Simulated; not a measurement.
Consider CdTe in the rock salt structure (space group Fm-3m, No. 225; a = 6.024 Å; a model cell; relaxed with 0.1 eV smearing). Axes: x, y, z lie along the cube axes.

Level of theory: PBE-D3(BJ), PAW, 420 eV (spin-orbit coupling left out).

For the base:

The band gap is zero and the shortest interatomic distance is 3.012 Å.

The change: uniaxial strain ε_zz = +1.30 %, all other strain components held at zero, atoms relaxed at fixed cell.

Q: Estimate the effect on the energy relative to the base, stress, band gap and shortest interatomic distance.

A: The energy rises by 1.4 meV/atom; the stress (xx, yy, zz, yz, xz, xy; compression positive) amounts to (-0.4, -0.4, -1.2, 0.0, 0.0, 0.0) GPa; the band gap remains zero; the shortest interatomic distance remains 3.012 Å.

Whether these cells are dynamically stable was not tested. The base started in Pnma and relaxed to Fm-3m at this level. The final runs are not spin-polarised. This is not the structure that CdTe has at room temperature and ambient pressure.
